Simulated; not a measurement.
C vacancy + C vacancy + B interstitial in diamond: one set of geometries, relaxed with PBE, evaluated (PAW, plane waves to 420 eV, 500 eV under r2SCAN) with PBE, r2SCAN.

Set-up: 64-site cell; 2×2×2 shifted k-points; start: the C site; C 1.55 Å away; midway between the emptied sites; charged states image-corrected; corrections pass 1 eV, so highly charged states may be off by several tenths; relaxed from one start, so a lower configuration may exist; flagged in the runs: a doubtful potential alignment.

```
quantity                                       PBE  r2SCAN
--------------------------------------------  ----  ------
host gap (eV)                                 4.13       ?
ε(−1/−2) above the VBM (eV)                   3.28       ?
largest moment on one atom at charge −1 (μB)  0.26       ?
largest moment on one atom at charge −2 (μB)  0.14       ?
```

Q: Given the lower rungs, what does r2SCAN give?

A: 
- host gap (eV), r2SCAN: 4.34
- ε(−1/−2) above the VBM (eV), r2SCAN: 3.62
- largest moment on one atom at charge −1 (μB), r2SCAN: 0.29
- largest moment on one atom at charge −2 (μB), r2SCAN: 0.17

The program is a code for electronic structure.
